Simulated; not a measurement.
The parent structure is KTaO₃ in the cubic perovskite structure (space group Pm-3m, No. 221; a = 4.024 Å). Axes: x, y, z lie along the cube axes.

Now apply this change: a pure shear with ε_xy = ε_yx = 0.0360, atoms relaxed at fixed cell within the sheared cell's symmetry (Cmmm), which holds every atom at its ideal site, so polar off-centring was not tried.

Levels (PAW): PBE (420 eV, no spin-orbit coupling); r2SCAN (500 eV, spin-orbit coupling left out); HSE06 (420 eV, spin-orbit coupling left out); PBE+SOC (420 eV, with spin-orbit coupling).

One geometry, relaxed with PBE, under each level:

```tsv
level	band gap	lowest conduction level above the VBM at special points	pressure
PBE	1.98 eV	Γ 1.98 eV; Z 2.21 eV; S 2.23 eV; C₀ 4.63 eV	0.20 GPa
r2SCAN	2.37 eV	Γ 2.37 eV; Z 2.60 eV; S 2.62 eV; C₀ 5.01 eV	-4.86 GPa
HSE06	3.31 eV	Γ 3.31 eV; Z 3.56 eV; S 3.57 eV	–
PBE+SOC	1.86 eV	Γ 1.86 eV; Z 2.20 eV; S 2.22 eV; C₀ 4.57 eV	0.02 GPa
```

Single points use the geometry relaxed with PBE. Their cutoffs differ, which shifts pressures a little. The hybrid gap comes from the SCF mesh plus the semilocal run's edge points and a few special points and is an upper bound. The spin-orbit shifts are approximate. Spin-orbit coupling, missing from the scalar runs, can matter with Ta. The cells carry an imposed strain or load. No phonon test of stability was made. k-point labels follow each cell's own Brillouin zone.
